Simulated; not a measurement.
rock salt SrO, (001) cell, strained to LiCl (held in plane at the lattice of LiCl): strain -0.87 and -0.87 % in plane, +0.53 % along the normal after relaxing.

```
CELL_PARAMETERS angstrom
      3.64160     0.00000     0.00000
      0.00000     3.64160     0.00000
      0.00000     0.00000     5.22260
ATOMIC_POSITIONS crystal
  Sr 0.00000 0.00000 0.00000
  O  0.50000 0.50000 0.00000
  Sr 0.50000 0.50000 0.50000
  O  0.00000 0.00000 0.50000
```

Methods: PBE (plane waves to 420 eV, PAW); r2SCAN (plane waves to 500 eV, PAW); HSE06 (plane waves to 420 eV, PAW). Geometries and values that name no level are of the first. Scalar-relativistic, without spin–orbit coupling; PBE gaps are too small against experiment. Its k-point mesh 9×9×6, Fermi–Dirac width 0.01 eV. HSE06 ran on meshes of its own (6×6×4); its edges and gaps are taken over the mesh and over extra points off it, mostly where PBE has its edges.

All levels ran on one geometry.

```
level    mesh    gap (eV)  valence edge over the mean potential (eV)  conduction edge (eV)
------  -----  ----------  -----------------------------------------  --------------------
PBE     9×9×6        3.29                                       5.56                  8.85
r2SCAN  9×9×6        3.77                                       5.23                  9.00
HSE06   6×6×4  (withheld)                                 (withheld)            (withheld)
```

**Question.** What belongs in the gaps?

**Answer.** 
- HSE06, gap (eV): 4.77
- HSE06, valence edge over the mean potential (eV): 4.48
- HSE06, conduction edge (eV): 9.25
